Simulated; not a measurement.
How far PBE and PBEsol part for La2O3, pressure 3 GPa

Take La2O3 (space group P-3m1, No. 164; a = 3.940 Å, c = 6.188 Å) as the base.

(Cell as relaxed with PBE.)

Levels (PAW, earlier PAW set): PBE (420 eV, without spin-orbit coupling); PBEsol (420 eV, no spin-orbit coupling).

Each level relaxes its own structure.

```csv
base,PBE,PBEsol
volume per atom,16.64 Å³,15.96 Å³
lattice parameter a,7.446 bohr,7.382 bohr
band gap,3.83 eV,3.77 eV
```

One thing is altered: cell and atoms relaxed at a pressure of 3 GPa.

```
quantity                     PBE           PBEsol
---------------  ---------------  ---------------
gap character    indirect, L → M  indirect, L → K
volume per atom         16.21 Å³         15.58 Å³
band gap                 3.86 eV          3.77 eV
```

They disagree on the gap character; PBE's volume per atom lies 0.63 Å³ above PBEsol's (4.1 %); PBE's band gap lies 0.09 eV above PBEsol's. Neither level is exact; PBEsol is the comparison here, not a measurement.

Load acts through the strain it causes; cell and atoms are relaxed under it. Whether these cells are dynamically stable was not tested.
